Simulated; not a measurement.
Structure of amorphous Ti₁₆Si₃₂ (periodic cell): The frame is taken from the quench, at a set temperature of 300 K (mean kinetic temperature of the stretch 302 K), run with the CHGNet potential and a short-range wall. The volume is set by the preparation, not predicted. It is a model cell: composition and starting density were chosen by hand, and all elements were melted together. Levels lie close to the Fermi energy in this frame, and no moments were tried. The stretch lasted under a few ps.

```yaml
crystal:
  lattice:
    - [9.08108, 0.00000, 0.00000]
    - [0.00000, 9.08108, 0.00000]
    - [0.00000, 0.00000, 9.08108]
  atoms:
    - { symbol: Ti, position: [0.19010, 0.79976, 0.76372] }
    - { symbol: Ti, position: [0.05353, 0.85573, 0.07379] }
    - { symbol: Ti, position: [0.82028, 0.97185, 0.54331] }
    - { symbol: Ti, position: [0.88893, 0.64343, 0.38138] }
    - { symbol: Ti, position: [0.54196, 0.41785, 0.03058] }
    - { symbol: Ti, position: [0.36812, 0.70597, 0.00093] }
    - { symbol: Ti, position: [0.19985, 0.15517, 0.18474] }
    - { symbol: Ti, position: [0.79898, 0.31775, 0.49325] }
    - { symbol: Ti, position: [0.71604, 0.95461, 0.90953] }
    - { symbol: Ti, position: [0.93569, 0.37352, 0.15859] }
    - { symbol: Ti, position: [0.45903, 0.62242, 0.33935] }
    - { symbol: Ti, position: [0.07786, 0.19100, 0.60609] }
    - { symbol: Ti, position: [0.55713, 0.13727, 0.66036] }
    - { symbol: Ti, position: [0.12144, 0.91267, 0.42254] }
    - { symbol: Ti, position: [0.44985, 0.57378, 0.70381] }
    - { symbol: Ti, position: [0.02096, 0.49994, 0.69386] }
    - { symbol: Si, position: [0.27833, 0.41912, 0.53874] }
    - { symbol: Si, position: [0.96649, 0.14155, 0.35541] }
    - { symbol: Si, position: [0.63564, 0.66330, 0.89563] }
    - { symbol: Si, position: [0.70483, 0.18943, 0.13905] }
    - { symbol: Si, position: [0.05285, 0.39579, 0.40656] }
    - { symbol: Si, position: [0.00459, 0.00255, 0.81483] }
    - { symbol: Si, position: [0.36796, 0.08176, 0.39682] }
    - { symbol: Si, position: [0.58311, 0.81551, 0.52932] }
    - { symbol: Si, position: [0.63177, 0.08366, 0.38070] }
    - { symbol: Si, position: [0.50482, 0.15235, 0.95719] }
    - { symbol: Si, position: [0.84872, 0.89712, 0.26377] }
    - { symbol: Si, position: [0.27572, 0.45918, 0.12431] }
    - { symbol: Si, position: [0.94549, 0.10814, 0.07272] }
    - { symbol: Si, position: [0.34798, 0.30194, 0.78201] }
    - { symbol: Si, position: [0.65328, 0.39669, 0.72703] }
    - { symbol: Si, position: [0.28597, 0.98049, 0.97584] }
    - { symbol: Si, position: [0.28547, 0.03521, 0.66383] }
    - { symbol: Si, position: [0.17419, 0.66866, 0.27236] }
    - { symbol: Si, position: [0.07321, 0.30139, 0.92204] }
    - { symbol: Si, position: [0.59490, 0.79014, 0.13368] }
    - { symbol: Si, position: [0.10064, 0.58646, 0.96787] }
    - { symbol: Si, position: [0.22664, 0.67741, 0.53513] }
    - { symbol: Si, position: [0.90183, 0.74706, 0.85437] }
    - { symbol: Si, position: [0.97936, 0.75276, 0.60866] }
    - { symbol: Si, position: [0.82013, 0.43812, 0.91853] }
    - { symbol: Si, position: [0.67873, 0.43384, 0.27201] }
    - { symbol: Si, position: [0.66712, 0.56570, 0.51868] }
    - { symbol: Si, position: [0.82385, 0.17495, 0.74409] }
    - { symbol: Si, position: [0.41400, 0.33179, 0.32357] }
    - { symbol: Si, position: [0.83998, 0.63495, 0.10722] }
    - { symbol: Si, position: [0.33245, 0.87408, 0.23183] }
    - { symbol: Si, position: [0.46264, 0.87191, 0.77445] }
```

Level of theory: PBE, scalar-relativistic without spin-orbit coupling (plane waves to 420 eV, PAW). Sampling: one k-point at (1/4, 1/4, 1/4); Fermi-Dirac width 0.1 eV; no spin polarisation. One k-point is coarse where levels lie close to the Fermi energy, as here: forces can move by some tenths of an eV/Å on a denser mesh.

Problem. What static pressure (without the ions' kinetic part) does the frame have on this sampling and cutoff?

Solution. 0.78 GPa

Problem. Give the DFT forces beside those of the CHGNet potential, and the mean absolute difference of the components.

Solution. 
```csv
atom,Fx,Fy,Fz,Fx CHGNet,Fy CHGNet,Fz CHGNet
Ti1,0.25,-0.10,2.41,0.06,-0.12,1.77
Ti2,0.03,-0.36,-0.17,0.04,-0.52,0.35
Ti3,0.84,0.32,-0.05,0.37,-0.18,0.50
Ti4,0.31,-0.19,-0.59,0.54,-0.51,-0.71
Ti5,0.06,0.32,-0.69,-0.24,0.41,-0.16
Ti6,-0.55,-0.80,0.48,-0.16,-0.23,0.28
Ti7,0.19,1.14,-0.38,0.42,0.85,-0.10
Ti8,0.13,-0.71,0.21,-0.20,-0.32,-0.06
Ti9,-0.26,0.21,0.73,0.15,0.27,0.50
Ti10,0.18,-0.34,0.82,0.02,0.06,0.48
Ti11,-0.90,-0.16,-0.49,-0.39,0.02,-0.27
Ti12,-0.53,0.73,0.98,0.29,0.57,0.66
Ti13,0.14,-0.79,-0.17,-0.07,-0.76,-0.15
Ti14,0.08,0.69,0.10,0.02,0.28,-0.14
Ti15,-1.30,1.06,-0.33,-1.02,0.93,-0.30
Ti16,-0.16,-0.38,0.28,0.19,-0.76,0.14
Si17,0.41,-0.62,-0.05,-0.05,-0.42,0.10
Si18,-0.08,-0.07,-0.20,0.03,-0.12,-0.28
Si19,0.23,0.53,0.16,0.13,0.19,0.16
Si20,-1.20,-0.38,0.10,-0.39,-0.12,0.03
Si21,-0.06,0.39,0.20,0.04,0.48,0.17
Si22,-0.31,0.08,0.33,-0.03,-0.10,0.15
Si23,0.27,-0.33,1.05,0.09,-0.14,0.81
Si24,-0.31,-0.43,-0.13,-0.23,0.16,0.26
Si25,0.31,0.29,-1.10,0.05,0.19,-0.29
Si26,-0.06,-0.56,-0.06,-0.43,-0.46,-0.20
Si27,-0.80,0.47,-0.02,-0.26,0.17,-0.06
Si28,-0.19,-0.50,0.39,0.02,-0.64,0.52
Si29,-0.45,-0.61,-0.23,-0.49,-0.47,-0.34
Si30,-0.15,0.36,0.27,-0.30,0.11,-0.06
Si31,0.28,-0.18,0.17,0.12,-0.41,0.09
Si32,0.40,0.07,0.33,0.49,0.23,0.19
Si33,1.22,0.30,-0.85,0.47,0.23,-0.48
Si34,-0.43,-0.35,-0.65,-0.44,-0.17,-0.28
Si35,0.60,-0.24,-1.39,0.56,-0.02,-0.73
Si36,1.10,0.07,0.81,0.52,0.03,0.39
Si37,0.40,0.41,-0.30,-0.09,0.26,-0.63
Si38,0.74,-0.82,-0.30,0.63,-0.97,-0.67
Si39,-0.36,-0.55,-0.20,-0.22,-0.36,-0.03
Si40,-0.79,0.26,-0.52,-0.77,0.77,-0.54
Si41,0.47,0.33,-0.35,0.44,0.23,-0.39
Si42,-0.52,0.55,0.66,-0.27,0.43,0.51
Si43,0.06,-0.28,0.81,-0.07,-0.32,0.27
Si44,-0.27,0.31,0.02,-0.10,0.41,-0.09
Si45,0.24,0.14,-0.66,-0.14,0.24,-0.60
Si46,0.03,0.34,-0.15,-0.13,0.34,0.08
Si47,-0.18,0.74,-0.74,0.13,0.41,-0.65
Si48,0.91,-0.36,-0.56,0.67,-0.13,-0.21
```
(forces in eV/Å)
Mean absolute difference 0.239 eV/Å against an r.m.s. DFT component of 0.56 eV/Å.
